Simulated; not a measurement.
# Element substitutions in ZnCu2SnS4

Base system: ZnCu₂SnS₄ (space group I-4, No. 82; a = 5.4141 Å, c = 10.8216 Å).

Each row replaces one element on all its sites; cell and atoms are relaxed.

Calculations: r2SCAN (plane waves to 500 eV, PAW, no spin-orbit coupling).

```csv
variant,band gap,density,c/a ratio
base,0.47 eV,4.60 g/cm³,1.999
Sn → Pd,zero,4.82 g/cm³,2.015
Zn → Re,zero,5.65 g/cm³,2.025
S → Cl,[?],[?],[?]
```

### Question
Complete the table.

### Answer

- S → Cl, band gap: 0.61 eV
- S → Cl, density: 3.62 g/cm³
- S → Cl, c/a ratio: 1.495

Stability against distortions was not tested. As relaxed here, ZnCu2PdS4, Cu2ReSnS4 and ZnCu2SnCl4 are hypothetical phases, not in the database extracts checked. No Hubbard U is applied. All final runs are without spin polarisation. An odd electron count without spin: Cu2ReSnS4. ZnCu2SnCl4 changed shape or symmetry markedly on relaxing and may have left the parent's structure type. ZnCu2PdS4 and Cu2ReSnS4 have a high density of states at the Fermi level and may be magnetic at this level.

The program is a first-principles code.
